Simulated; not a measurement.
N on the W site (N_W) in the NiAs-type model of WN (P6_3/mmc)

Computed with PBE, PAW (plane waves to 420 eV). Details: 96-site cell; 4×4×3 shifted k-points; start: the W site; no spin–orbit coupling; finite-size errors of tenths of an eV; the relaxation kept the symmetry of the starting site; flagged in the runs: a host that isn't quite at rest in this cell.

Neighbours after relaxation, in Å: of the N atom: N 2.34, N 2.34, N 2.34, N 2.34, N 2.34, N 2.34.

Formation energies E_f are those of the neutral cell. Chemical conditions: N-rich (Δμ(N) = 0.00 eV, Δμ(W) = -0.34 eV; only phases computed here count, gases as isolated molecules at 0 K); W-rich (Δμ(N) = -0.34 eV, Δμ(W) = 0.00 eV; only phases computed here count, gases as isolated molecules at 0 K). Reference phases: N: N2 molecule in a box, W: bcc W.

| charge | moment (μB) | largest move off a lattice site (Å) | E_f, N-rich (eV) | E_f, W-rich (eV) |
|---|---|---|---|---|
| 0 | not spin-polarised | 0.15 | 6.11 | 6.79 |

Flagged in the runs: a host that isn't quite at rest in this cell.

All states together cost around 40 core-minutes (rough).
